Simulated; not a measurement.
**A 2x2 cell of the 1x1 (10-10) surface of wurtzite ZnO (cut with top plane O + Zn), relaxed from a rattled start**

Host crystal: wurtzite ZnO, with a band gap (PBE, scalar-relativistic without spin-orbit coupling).

All values below come from PBE (plane waves to 420 eV, PAW).

Model: 64-atom slab, 9.5 Å thick at the start (thin: gaps and levels are the slab's own), 3x2x1 mesh, Fermi-Dirac 0.01 eV, dipole correction, 12 atoms held, the rest relaxed; no symmetry held; no spin, no spin-orbit, no U.

```yaml
energy_released_by_relaxation: 1.84 eV
energy_gained_against_the_symmetric_clean_supercell: 0.000 eV
cost: about 27 core-minutes (a rough figure)
```
